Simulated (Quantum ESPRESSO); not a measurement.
# Several settings converged on a (100) slab of RuO2 (cut from a parent of space group no. 136; 6 atoms in the cell)

```
RuO2
1.0
    4.50347     0.00000     0.00000
    0.00000     3.11933     0.00000
    0.00000     0.00000    17.99910
Ru O
2 4
Direct
  0.00000   0.00000   0.56255
  0.50000   0.50000   0.43745
  0.30600   0.00000   0.38891
  0.19400   0.50000   0.51401
  0.80600   0.50000   0.61109
  0.69400   0.00000   0.48599
```

Base method: PBEsol, PseudoDojo standard norm-conserving (PBESOL) pseudopotentials (plane waves; Quantum ESPRESSO).

Base settings: ecutwfc = 85 Ry; occupations = smearing; smearing = gauss; degauss = 0.0073499 Ry; mixing_mode = local-TF; potentials = {Ru: Ru.upf, O: O.upf}; K_POINTS = automatic 4 5 1 0 0 0; conv_thr = 1e-10 Ry; mixing_beta = 0.4.

The count of work is k-points × plane waves × bands × iterations; it is no time. 

**The vacuum**

The mesh stays at the base's, so the ladder's end is converged at best in this setting alone.

Only quantities that move along the ladder and can be compared are tabulated.

```csv
vacuum between outermost atoms (Å),free energy less the last step's (meV/atom),largest difference of a force vector from the last step's (eV/Å)
3.0,-8.51,0.071
5.0,-0.54,0.005
14.0,0.00,0.001
30.0,0.00,0.000
```

Smallest vacuum between outermost atoms (Å) that holds the free energy within 1 meV/atom of the last step, with all finer ones: 5.0; the step before is off by 8.5 meV/atom.

Smallest vacuum between outermost atoms (Å) that holds the forces within 0.02 eV/Å of the last step, with all finer ones: 5.0; the step before is off by 0.071 eV/Å.

**The plane-wave cutoff**

The mesh stays at the base's, so the ladder's end is converged at best in this setting alone.

Only quantities that move along the ladder and can be compared are tabulated.

```tsv
ecutwfc	free energy less the last step's (meV/atom)	largest difference of a force vector from the last step's (eV/Å)	count of work / last
42 Ry	2352.24	0.244	0.11
51 Ry	664.23	0.037	0.16
85 Ry	0.79	0.001	0.34
170 Ry	0.00	0.000	1.0
```

Coarsest ecutwfc that holds the free energy within 5 meV/atom of the last step, with all finer ones: 85 Ry, at 0.34 of the last step's count of work; the step before is off by 660 meV/atom.

Coarsest ecutwfc that holds the forces within 0.02 eV/Å of the last step, with all finer ones: 85 Ry, at 0.34 of the last step's count of work; the step before is off by 0.037 eV/Å.

On the base run: the starting cell has typed, rounded lattice constants, without a prior relaxation at this level. The slab is cut from that crystal, and its faces are unrelaxed. Its lattice was rescaled by up to half a per cent. Spin polarisation is off. In the base run, forces exceed 1 eV/Å. Without a gap this mesh is coarse (it stands for a supercell whose shortest in-plane vector is 16 Å).
